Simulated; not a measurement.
Starting structure for OH on the 1x1 (100) surface of monoclinic ZrO2 (cut with top plane 2 O), one in a 1x1 cell, started at the site 'bridge O-O (span 5.4 Å)'.

Host crystal: monoclinic ZrO2, with a band gap (PBE, scalar-relativistic without spin-orbit coupling).

```xyz
26
Lattice="5.2418 0.0000 0.0000 0.0000 5.3788 0.0000 0.0000 0.0000 29.0000" Properties=species:S:1:pos:R:3 pbc="T T T"
O      1.0287     4.6930     9.7952
O      1.5922     2.0036     9.7952
Zr     0.3851     0.8845    10.8571
Zr     2.2357     3.5739    10.8571
O      3.8845     4.8514    11.6201
O      3.9781     2.1620    11.6201
O      1.2717     2.3532    12.3069
O      1.3492     5.0426    12.3069
Zr     2.9062     0.9371    13.0821
Zr     4.9565     3.6265    13.0821
O      3.4997     2.6974    14.1411
O      4.3629     5.3869    14.1411
O      0.8788     3.6274    14.8589
O      1.7420     0.9380    14.8589
Zr     0.2853     0.0089    15.9179
Zr     2.3356     2.6983    15.9179
O      3.8926     3.9717    16.6931
O      3.9701     1.2823    16.6931
O      1.2636     1.4734    17.3799
O      1.3573     4.1628    17.3799
Zr     3.0060     0.0615    18.1429
Zr     4.8566     2.7509    18.1429
O      3.6495     1.6319    19.2048
O      4.2131     4.3213    19.2048
O      1.3104     0.2872    19.9048
H      1.8604     0.2872    20.7048
```

Calculation: PBE (plane waves to 420 eV, PAW).

Set-up: 26 atoms, 9.4 Å thick at the start under the adsorbate (thin: gaps and levels are the slab's own); mesh 4x4x1; 0.01 eV smearing; dipole correction on; 12 atoms held, the rest relaxed; no symmetry held; spin-polarised, no spin-orbit, no U, no dispersion correction. Held atoms (counted from 1): 1, 2, 3, 4, 5, 6, 7, 8, 9, 10, 11, 12.

Task: Which atoms move most when this structure relaxes, how far, and what energy is gained?

Result: the energy falls by 0.56 eV. The run ends with a moment of 1.0 μB a cell, a value that depends on the mesh. At the end it is bonded to 2 Zr. In PBE it is, or lies within 0.03 eV of, the lowest of the starts that converged. Moves over a fifth of the largest (Å, atoms counted from 1):

```tsv
atom	Δx	Δy	Δz
H26	-0.56	1.03	-0.23
O25	-0.01	1.03	-0.40
O23	0.24	-0.16	0.33
O24	-0.30	-0.18	0.10
O19	-0.12	0.03	-0.27
Zr21	-0.21	0.03	0.21
O18	-0.13	-0.02	0.25
```

Path of the relaxation:

| step | E − E_final (eV) | largest force component (eV/Å) |
|---|---|---|
| 1 | 0.564 | 1.889 |
| 5 | 0.113 | 0.365 |
| 9 | 0.064 | 0.090 |
| 13 | 0.059 | 0.095 |
| 19 | 0.038 | 0.161 |
| 23 | 0.027 | 0.112 |
| 27 | 0.005 | 0.563 |
| 32 | 0.000 | 0.008 |
